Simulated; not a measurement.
Step 3 of the relaxation of N interstitial started as a split pair with N in zinc-blende BN, charge +1: positions (Å) and forces (eV/Å). Computed with PBE, PAW (plane waves to 420 eV). 2×2×2 shifted k-points, spin-polarised from a moment of 2 μB. The relaxation began from the geometry relaxed at the charge before, with small random moves. Other starts of this defect can end lower.

```
65
Lattice="7.2497 0.0000 0.0000 0.0000 0.0000 -7.2497 0.0000 7.2497 0.0000" Properties=species:S:1:pos:R:3:forces:R:3 pbc="T T T"
B      0.0011     0.0048    -0.0012    0.0980    0.0101    0.0314
B     -0.0916     1.7311    -2.0226    0.0582    0.0833   -0.0440
B      1.8912     1.7319     0.2126    0.0135    0.1167   -0.1217
B      1.8008     0.0045    -1.8104   -0.0284    0.0100   -0.0700
N      0.9018     0.8571    -2.7906   -0.0556   -0.0458    0.0156
N      2.6898     0.9359    -0.8883    0.0050    0.0084    0.0548
N      2.7670     2.7266    -2.7901    0.0874   -0.0173    0.0258
B     -0.0874     3.7141     0.2024    0.0420    0.0002    0.1313
B      0.0024     5.4461    -1.8113    0.0624   -0.0053   -0.0632
B      1.8011     5.4459    -0.0039   -0.0468   -0.0060    0.0747
B      1.8940     3.7170    -2.0185   -0.0844   -0.0216   -0.1903
N      0.9018     6.3505    -0.9064   -0.0275   -0.0036    0.0062
N      0.9028     4.5929    -2.7894    0.0047    0.0367   -0.0021
N      2.6915     4.5152    -0.9282    0.0072   -0.0408    0.1291
N      2.7184     6.3581    -2.7125    0.0482   -0.0084    0.0289
B     -0.0150    -0.0307    -3.6491    0.0688    0.0881   -0.0070
B     -0.0240     1.7981    -5.3984    0.0338    0.0623    0.0517
B      1.8266     1.7985    -3.6647   -0.0162    0.0468   -0.0488
B      1.8184    -0.0300    -5.4137   -0.0473    0.0635    0.0072
N      0.9002     2.7254    -4.5320    0.0443   -0.0096    0.0264
N      0.9020     0.8589    -6.2706    0.0013   -0.0802   -0.0506
N      2.7310     0.8952    -4.5361    0.0245   -0.0193    0.0067
N      2.7693     2.7232    -6.2716    0.0272    0.0124    0.0055
B     -0.0251     3.6509    -3.6657    0.0595   -0.0401   -0.0071
B     -0.0156     5.4779    -5.4157    0.1099   -0.0301    0.0071
B      1.8203     5.4782    -3.6476   -0.0919    0.0063    0.0131
B      1.8276     3.6516    -5.3971   -0.0357   -0.0570    0.0186
N      0.9029     6.3490    -4.5314   -0.0334   -0.0260   -0.0180
N      0.9019     4.5904    -6.2760   -0.0320    0.1001    0.0494
N      2.7305     4.5554    -4.5241    0.0348   -0.0062   -0.1116
N      2.7176     6.3429    -6.3494    0.0431   -0.0565   -0.0688
B      3.6253     0.0009     0.0010   -0.0395    0.0668    0.0349
B      3.6219     1.8263    -1.8110   -0.0284    0.0227   -0.0543
B      5.4325     1.8260    -0.0026   -0.0129    0.0276    0.0502
B      5.4269     0.0003    -1.8157    0.0633    0.0810   -0.0100
N      4.5263     2.7239    -0.9062    0.0108    0.0404   -0.0056
N      4.5183     0.9084    -2.7140   -0.0034   -0.0151    0.0666
N      6.3641     0.9368    -0.9248   -0.0522   -0.0369   -0.0322
N      6.2831     2.7235    -2.7910   -0.0647   -0.0105    0.0096
B      3.6220     3.6238    -0.0015   -0.0018   -0.0730    0.0335
B      3.6274     5.4481    -1.8139   -0.0986    0.0067   -0.0751
B      5.4277     5.4463     0.0012    0.0601    0.0286    0.0379
B      5.4300     3.6241    -1.8112    0.0124   -0.0713   -0.0696
N      4.5265     6.3498    -0.9065    0.0259   -0.0289    0.0108
N      4.5332     4.5416    -2.7121    0.0581    0.0104   -0.0008
N      6.3625     4.5138    -0.8898   -0.0036   -0.0098    0.0263
N      6.3353     6.3429    -2.7140   -0.0311   -0.0471    0.0644
B      3.6272     0.0007    -3.6205   -0.0699    0.0089    0.0234
B      3.6554     1.8057    -5.4144   -0.0052    0.1184    0.0158
B      5.3958     1.8074    -3.6492    0.0826    0.0755    0.0041
B      5.4276     0.0009    -5.4438    0.0200    0.0229    0.0275
N      4.5274     2.7252    -4.5313   -0.0496   -0.0001   -0.0309
N      4.5352     0.9085    -6.3504   -0.0039   -0.0296   -0.0325
N      6.3226     0.8961    -4.5265   -0.0433   -0.0525   -0.0230
N      6.2884     2.7240    -6.2752   -0.1113    0.0586   -0.0035
B      3.6531     3.6432    -3.6480    0.0358   -0.0900   -0.0112
B      3.6256     5.4487    -5.4445    0.0004    0.0033    0.0666
B      5.4281     5.4489    -3.6186   -0.0053   -0.0208   -0.0512
B      5.3994     3.6416    -5.4156    0.0433   -0.0924    0.0258
N      4.5272     6.3502    -4.5313    0.0007   -0.0354   -0.0246
N      4.5200     4.5399    -6.3492   -0.0449    0.0447   -0.0641
N      6.3239     4.5538    -4.5369   -0.0783    0.0399    0.0075
N      6.3356     6.3586    -6.3493   -0.0478   -0.0586   -0.0646
N      0.8970     2.7269    -1.5317    0.0795   -0.0423   -0.3756
N      0.9096     2.7297    -0.2927   -0.0719   -0.1118    0.5415
```

The cell's energy here lies 0.009 eV above the relaxed end, reached after 5 steps.
